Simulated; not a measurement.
Defect: interstitial H in epsilon TaN, neutral cell. These are PBE, PAW (plane waves to 420 eV) values and carry that method's errors.

Settings: 72 host sites, the relaxed PBE lattice, a 2×2×3 k-point mesh shifted by half a step along c, smearing 0.10 eV, spin-restricted, no image-charge correction. Static, classical nuclei. Spin-orbit coupling is left out. Sites that were not tried may lie lower.

Barriers: single points on a 4×4×4 k-point mesh shifted by half a step along c at the bands' geometries (they differ from the bands' own by up to 0.06 eV, and are uncertain by about as much).

Relaxed starting cell (atoms counted from 1):

```xyz
73
Lattice="10.4545 0.0000 0.0000 -5.2273 9.0539 0.0000 0.0000 0.0000 8.7642" Properties=species:S:1:pos:R:3 pbc="T T T"
Ta     0.0000    -0.0029     0.0089
Ta     0.0001    -0.0030     2.9267
Ta    -0.0038     0.0038     5.8499
Ta    -2.6279     4.5492    -0.0229
Ta    -2.6279     4.5492     2.9590
Ta    -2.6197     4.5349     5.8503
Ta     5.2206    -0.0034     0.0076
Ta     5.2206    -0.0034     2.9275
Ta     5.2262    -0.0007     5.8497
Ta     2.6173     4.5298     0.0078
Ta     2.6174     4.5298     2.9276
Ta     2.6121     4.5262     5.8499
Ta     2.6200     1.5077     1.4676
Ta     2.6141     1.5097     4.3890
Ta     2.6140     1.5097     7.3106
Ta     0.0007     6.0337     1.4678
Ta    -0.0006     6.0361     4.3897
Ta    -0.0006     6.0362     7.3100
Ta     7.8340     1.4667     1.4678
Ta     7.8409     1.5064     4.3894
Ta     7.8409     1.5064     7.3105
Ta     5.2202     6.0382     1.4679
Ta     5.2221     6.0392     4.3913
Ta     5.2221     6.0392     7.3087
Ta     0.0382     3.0012     1.4677
Ta     0.0004     3.0153     4.3895
Ta     0.0004     3.0152     7.3106
Ta    -2.6147     7.5505     1.4678
Ta    -2.6165     7.5494     4.3913
Ta    -2.6164     7.5494     7.3086
Ta     5.2264     3.0149     1.4677
Ta     5.2250     3.0171     4.3898
Ta     5.2249     3.0172     7.3101
Ta     2.6090     7.5379     1.4677
Ta     2.6102     7.5439     4.3890
Ta     2.6103     7.5439     7.3106
N      2.0516     0.0008     0.0056
N      2.0517     0.0009     2.9299
N      2.0494     0.0034     5.8499
N     -0.5582     4.5307     0.0011
N     -0.5582     4.5308     2.9348
N     -0.5640     4.5249     5.8501
N      7.2747    -0.0031     0.0107
N      7.2748    -0.0032     2.9247
N      7.2771    -0.0009     5.8498
N      4.6689     4.5282     0.0073
N      4.6689     4.5281     2.9283
N      4.6644     4.5272     5.8499
N      1.5906     2.7507     0.0107
N      1.5905     2.7505     2.9248
N      1.5874     2.7497     5.8497
N     -1.0313     7.2729     0.0071
N     -1.0314     7.2728     2.9284
N     -1.0282     7.2760     5.8499
N      6.8075     2.7480     0.0012
N      6.8075     2.7480     2.9347
N      6.8155     2.7500     5.8501
N      4.1981     7.2763     0.0056
N      4.1980     7.2762     2.9299
N      4.1971     7.2794     5.8498
N     -1.0256     1.7738     0.0177
N     -1.0257     1.7739     2.9182
N     -1.0297     1.7810     5.8499
N     -3.6479     6.3153     0.0034
N     -3.6478     6.3152     2.9326
N     -3.6452     6.3107     5.8502
N      4.2011     1.7770     0.0072
N      4.2011     1.7771     2.9282
N      4.2017     1.7771     5.8497
N      1.5852     6.3032     0.0072
N      1.5851     6.3032     2.9283
N      1.5849     6.3025     5.8498
H     -2.0132     3.4846     1.4679
```

End state 1 differs by these moves (Å; atoms that move under 0.08 Å are left out):

```json
[
 {"atom": "73", "element": "H", "Δx": "0.00", "Δy": "2.08", "Δz": "0.00"}
]
```

**Question.** Predict the forward and backward barriers to end state 1 from PBE, PAW.

**Answer.** forward 0.82 eV, backward 0.82 eV; at the saddle point atom 73 has neighbours 2 N at 1.99; 2 Ta at 1.73 Å. The saddle point's order was not checked, and it lies on a symmetry element of the cell, where a band can be held.

End state 2 differs by these moves (Å; atoms that move under 0.08 Å are left out):

| atom | element | Δx | Δy | Δz |
|---|---|---|---|---|
| 73 | H | 0.00 | 0.00 | -2.92 |

**Question.** What is the computed forward and backward barriers to end state 2 (PBE, PAW)?

**Answer.** forward 2.38 eV, backward 2.38 eV; at the saddle point atom 73 has neighbours N at 1.67, N at 1.96, N at 2.06; Ta at 1.72, 2 Ta at 2.18 Å. The saddle point's order was not checked, and it lies on a symmetry element of the cell, where a band can be held.
